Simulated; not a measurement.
Slab thickness and the (100) surface of bcc W: the same face, mesh and vacuum, all atoms relaxed within a 1×1 surface cell. This cell can't show the c(2×2) reconstruction that the clean surface takes on when cold, so the values are for the unreconstructed face.

All values below come from PBE (plane waves to 420 eV, PAW).

```json
[
 {"atoms": "4", "thickness (Å)": "4.4", "γ (J/m²)": "___", "work function, top face (eV)": "___", "rough cost": "around 60 core-seconds (rough)"},
 {"atoms": "5", "thickness (Å)": "6.1", "γ (J/m²)": "___", "work function, top face (eV)": "___", "rough cost": "roughly 90 core-seconds"},
 {"atoms": "6", "thickness (Å)": "7.6", "γ (J/m²)": "4.00", "work function, top face (eV)": "4.12", "rough cost": "roughly 120 core-seconds"},
 {"atoms": "7", "thickness (Å)": "9.2", "γ (J/m²)": "4.00", "work function, top face (eV)": "4.10", "rough cost": "about 120 core-seconds (a rough figure)"},
 {"atoms": "8", "thickness (Å)": "10.8", "γ (J/m²)": "4.02", "work function, top face (eV)": "4.10", "rough cost": "roughly 3.0 core-minutes"},
 {"atoms": "9", "thickness (Å)": "12.4", "γ (J/m²)": "4.01", "work function, top face (eV)": "4.11", "rough cost": "roughly 4 core-minutes"},
 {"atoms": "11", "thickness (Å)": "15.6", "γ (J/m²)": "4.01", "work function, top face (eV)": "4.10", "rough cost": "about 5 core-minutes (a rough figure)"}
]
```

Q: Some entries are withheld; supply them.

A: 
- 4, γ (J/m²): 3.95
- 4, work function, top face (eV): 4.09
- 5, γ (J/m²): 4.07
- 5, work function, top face (eV): 4.14

Q: From which thickness on does the surface energy stay within 0.03 J/m² of the thickest slab's?

A: from 6 atoms on.
